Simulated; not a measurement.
Here is the system:

```yaml
crystal:
  lattice:
    - [0.00000, 3.10295, 3.10295]
    - [3.10295, 0.00000, 3.10295]
    - [3.10295, 3.10295, 0.00000]
  atoms:
    - { symbol: Mg, position: [0.75000, 0.75000, 0.75000] }
    - { symbol: Mg, position: [0.25000, 0.25000, 0.25000] }
    - { symbol: Ge, position: [0.00000, 0.00000, 0.00000] }
```

Calculation: r2SCAN with spin-orbit coupling, rigid bands (plane waves, PAW). Condition of this run: hydrostatic pressure 5 GPa (the target of the relaxation). How the cell was made: cell and atoms relaxed with r2SCAN, then loaded as said.

Task: Predict the hole conductivity mass (n e² τ/σ) at 300 K, by direction if it differs.

Result: 0.46 mₑ.

Task: Predict the electron conductivity mass (n e² τ/σ) at 300 K, by direction if it differs.

Result: 0.25 mₑ.

Task: And the band gap?

Result: 0.31 eV at this level; semilocal functionals usually fall short of the measured gap.

Rigid bands, one relaxation time for all states, no polarons.
